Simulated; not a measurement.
An input (LDA, PAW, 420 eV (without spin-orbit coupling)):

Input:
```yaml
crystal:
  lattice:
    - [0, 2.814317484, 2.814317484]
    - [2.814317484, 0, 2.814317484]
    - [2.814317484, 2.814317484, 0]
  atoms:
    - { symbol: Hg, position: [0, 0, 0] }
    - { symbol: Se, position: [0.25, 0.25, 0.25] }
basis: { ecutwfc: 420, ecutrho_ratio: 4, xc_grid: 2, fft_grid_basis: typed }
kpoints: { mp_grid: { grid: [9, 9, 9] } }
hamiltonian:
  xc: lda
  dispersion: none
  pseudopotentials: { kind: paw }
scf: { occupations: { method: fermi_dirac, width: 0.05 } }
relax: { f_tol: 0.01, max_steps: 60, cell: { stress_tol: 0.02, p_target: 30 } }
output: { forces: true, stress: true }
checkpoint: { write: state.ck, write_every: 1000 }
```

Q: Which symmetry and how many k-points will the program report, and about how many plane waves at Γ?

A: Space group F-43m (ITA 216) with 24 operations, k-points 35 of 729, and 893 plane waves at Γ.

The mesh was chosen for an insulator and is coarse for the gapless case. Load acts through the strain it causes; cell and atoms are relaxed under it. Whether these cells are dynamically stable was not tested. Real HgSe leaves zinc blende for denser phases well below 30 GPa; those were not computed, so this compressed cell is hypothetical. All final runs are without spin polarisation. The cell was made from HgSe in the zinc blende structure (space group F-43m, No. 216) by this change: pressure 30 GPa.
